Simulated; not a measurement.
GaAs in the zinc blende type, held in plane at the (110) lattices named and relaxed along the normal. Left out are strains over 5 % and unequal in-plane strains.

Methods: PBE (plane waves to 420 eV, PAW); r2SCAN (plane waves to 500 eV, PAW); PBE with spin-orbit coupling (plane waves to 420 eV, PAW); HSE06 (plane waves to 420 eV, PAW); HSE06 with spin-orbit coupling (plane waves to 420 eV, PAW). Geometries and values that name no level are of the first. Values not marked SOC have no spin–orbit coupling; PBE gaps are too small against experiment. HSE06 ran on meshes of its own (5×4×5, 4×3×4); its edges and gaps are taken over the mesh and over extra points off it, mostly where PBE has its edges.

```csv
in-plane lattice of,in-plane strain (%),strain along the normal (%)
Si,-4.770,3.09
GaP,-4.160,2.59
AlP,-4.130,2.56
GaAs -2 %,-1.970,1.11
BeTe,-1.420,0.75
AlAs,-0.2800,0.16
InP -2 %,1.670,-0.73
InP,3.740,withheld
HgS,4.300,-1.68
MgSe,4.340,-1.73
```

Fit y = a + b x to the rows shown by least squares, with x the second column and y the third, and predict the withheld row.

The fit gives a = 0.311 and b = -0.517, with a root-mean-square miss of 0.230 on the rows shown. At x = 3.740 it predicts -1.62; the run gives -1.51, a miss of -0.11.
